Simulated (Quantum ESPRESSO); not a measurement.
Input and output of a self-consistent single point for SnAu (P6_3/mmc, 4 atoms in the cell) (Quantum ESPRESSO).

Computed with PBEsol, GBRV 1.5 ultrasoft (PBESOL) pseudopotentials (plane waves; Quantum ESPRESSO).

```
CELL_PARAMETERS angstrom
      4.36103     0.00000     0.00000
     -2.18052     3.77676     0.00000
      0.00000     0.00000     5.59400
ATOMIC_POSITIONS crystal
  Sn 0.66667 0.33333 0.75000
  Sn 0.33333 0.66667 0.25000
  Au 0.00000 0.00000 0.50000
  Au 0.00000 0.00000 0.00000
```

Reference input (self-consistent single point, DFT, PBEsol, plane waves, GBRV 1.5 ultrasoft (PBESOL) pseudopotentials): ecutwfc = 40 Ry; ecutrho = 320 Ry; occupations = smearing; smearing = gauss; degauss = 0.0036749 Ry; potentials = {Sn: sn_pbesol_v1.4.uspp.F.UPF, Au: au_pbesol_v1.uspp.F.UPF}; K_POINTS = automatic 10 10 7 0 0 0; conv_thr = 1e-10 Ry; mixing_beta = 0.3. This run's input differs from it in these lines:

```diff
@@ -19,3 +19,3 @@
 &electrons
-   conv_thr = 1.0d-10,
+   conv_thr = 1.0d-4,
    mixing_beta = 0.3,
```

The program printed (abridged):

```
     Self-consistent Calculation

     iteration #  1     ecut=    40.00 Ry     beta= 0.30

     total energy              =    -547.08502970 Ry
     estimated scf accuracy    <       2.30207979 Ry

     iteration #  2     ecut=    40.00 Ry     beta= 0.30

     total energy              =    -547.36223231 Ry
     estimated scf accuracy    <       0.20429019 Ry

     iteration #  3     ecut=    40.00 Ry     beta= 0.30

     total energy              =    -547.35677181 Ry
     estimated scf accuracy    <       0.04765686 Ry

   [... 3 blocks of this kind left out ...]

     iteration #  7     ecut=    40.00 Ry     beta= 0.30

     total energy              =    -547.37497270 Ry
     estimated scf accuracy    <       0.00065625 Ry

     iteration #  8     ecut=    40.00 Ry     beta= 0.30
     End of self-consistent calculation

     the Fermi energy is    12.0059 ev

!    total energy              =    -547.37505592 Ry
     estimated scf accuracy    <       0.00003764 Ry
     smearing contrib. (-TS)   =      -0.00026964 Ry
     internal energy E=F+TS    =    -547.37478628 Ry

     convergence has been achieved in   8 iterations

     Forces acting on atoms (cartesian axes, Ry/au):

     atom    1 type  1   force =     0.00000000   -0.00000000    0.00000000
   [... zero for the other atoms too ...]

     Total force =     0.000000     Total SCF correction =     0.000000

          total   stress  (Ry/bohr**3)                   (kbar)     P=      -80.97
  -0.00053384  -0.00000000   0.00000000          -78.53       -0.00        0.00
  -0.00000000  -0.00053384  -0.00000000           -0.00      -78.53       -0.00
   0.00000000  -0.00000000  -0.00058362            0.00       -0.00      -85.85

   JOB DONE.
```

The run converged in 8 iterations. Against the reference run the free energy stays essentially unchanged (within 1 meV/atom) and the pressure goes from -2.09 to -8.10 GPa.

The starting cell comes from a database of computed structures (which also holds hypothetical and non-ambient phases and stackings), without a prior relaxation at this level. The pressure of about -8 GPa is mostly an artefact of the loose conv_thr: the density is not converged well enough for the stress, though the energy is already close. The tightly converged value for this cell is -2.09 GPa.

Cost on one core of a shared machine: roughly 80 s.
